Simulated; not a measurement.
The reference is TiC in the rock salt structure (space group Fm-3m, No. 225; relaxed with 0.1 eV smearing).

```xyz
2
Lattice="0.0000 2.1639 2.1639 2.1639 0.0000 2.1639 2.1639 2.1639 0.0000" Properties=species:S:1:pos:R:3 pbc="T T T"
Ti     0.0000     0.0000     0.0000
C      2.1639     2.1639     2.1639
```

Cartesian axes are those of the cell as printed.

Level of theory: r2SCAN, no spin-orbit coupling.

Before the change:

Shortest interatomic distance: 2.164 Å

Modification: compressive biaxial strain of 1.50 % in the plane normal to [001], as in epitaxy on a mismatched substrate; the out-of-plane cell vector and the atoms relax.

Q: How does this affect the in-plane stress?

A: The mean in-plane stress (compression positive) amounts to +9.7 GPa.

Q: How does this affect the energy relative to the base?

A: The energy increases by 8.9 meV/atom.

Q: Predict the new ratio −ε⊥/ε∥.

A: The ratio −ε⊥/ε∥ amounts to 0.51.

Stability against distortions was not tested. The final runs are not spin-polarised.
